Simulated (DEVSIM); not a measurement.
Device: abrupt CdTe p-n junction, at 300 K.

```tsv
layer (left to right)	material	thickness (μm)	Nd (cm⁻³)	Na (cm⁻³)	τn (s)	τp (s)
1	CdTe	22.0	-	1.3e16	1.2e-8	1.2e-8
2	CdTe	22.0	7.8e16	-	1.2e-8	1.2e-8
```

Left contact: ohmic. Right contact: ohmic. Voltage is applied to the left contact. Recombination: SRH at mid-gap, Auger. Mobility is μmin + (μ − μmin)/(1 + (N/Nref)^α).

This is a model device: material constants are rounded textbook-type values typed into the input, and sizes, dopings and lifetimes were drawn at random. Values at 300 K.

```
parameter        CdTe
-------------  ------
gap (eV)          1.5
affinity (eV)    4.28
permittivity     10.2
Nc (cm⁻³)        8e17
Nv (cm⁻³)      1.8e19
μn (cm²/Vs)      1000
μp (cm²/Vs)        80
μn,min            100
μp,min             10
Nref,n           1e17
Nref,p           1e17
αn                0.6
αp                0.6
Cn (cm⁶/s)      1e-30
Cp (cm⁶/s)      1e-30
```

DEVSIM, 1D drift-diffusion, Boltzmann statistics, complete ionisation; no tunnelling, impact ionisation, image-force lowering or self-heating.

The doping Na of layer 1 was swept, all else fixed.

| doping Na of layer 1 (cm^-3) | dark forward voltage at 1 A/cm² (V) | potential step across the device at zero bias (V) | largest field in the device at zero bias (V/cm) |
|---|---|---|---|
| 3.9e14 | 1.214 | 1.162 | 19000 |
| 1.3e15 | 1.118 | 1.193 | 25000 |
| 3.9e15 | 1.093 | 1.222 | 40000 |
| 1.3e16 | 1.102 | 1.253 | 69000 |
| 3.9e16 | 1.124 | 1.281 | 110000 |
| 1.3e17 | 1.147 | 1.312 | 150000 |
| 3.9e17 | 1.162 | 1.341 | 170000 |

From the first row to the last the dark forward voltage at 1 A/cm² goes from 1.214 to 1.162. From the first row to the last the potential step across the device at zero bias goes from 1.162 to 1.341.
